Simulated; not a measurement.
Functionals compared on NH3 on the 1x1 (100) surface of rock-salt TiC (cut with top plane C + Ti), one in a 2x2 cell, started at the site 'bridge C-Ti (span 2.2 Å)', in the program (plane waves, PAW). The structure was relaxed with PBE; the other rows are single points on it, each with its references at the same level. Cutoff 420 eV (500 eV for r2SCAN).

Host crystal: rock-salt TiC, a metal or without a clear band gap (PBE).

Set-up: 36 atoms, 6.6 Å thick at the start under the adsorbate (thin: gaps and levels are the slab's own); mesh 5x5x1; 0.1 eV smearing; dipole correction on; 16 atoms held, the rest relaxed; no symmetry held; no spin, no spin-orbit, no U, no dispersion correction. At the end it is bonded to Ti. In PBE it is, or lies within 0.03 eV of, the lowest of the starts that converged. These notes are the PBE run's. Adsorption energies are against NH3(g). A negative adsorption energy means that the adsorbate is more stable on the surface than in its reference.

```tsv
functional	adsorption energy (eV)	work function of the top face (eV)	change of the work function (eV)	rough cost of the single point
PBE	-0.57	2.70	-1.75	–
RPBE	-0.34	2.58	-1.71	around 2.9 core-minutes (rough)
r2SCAN	-0.72	2.67	-1.84	around 5 core-minutes (rough)
```

The program is a first-principles code.
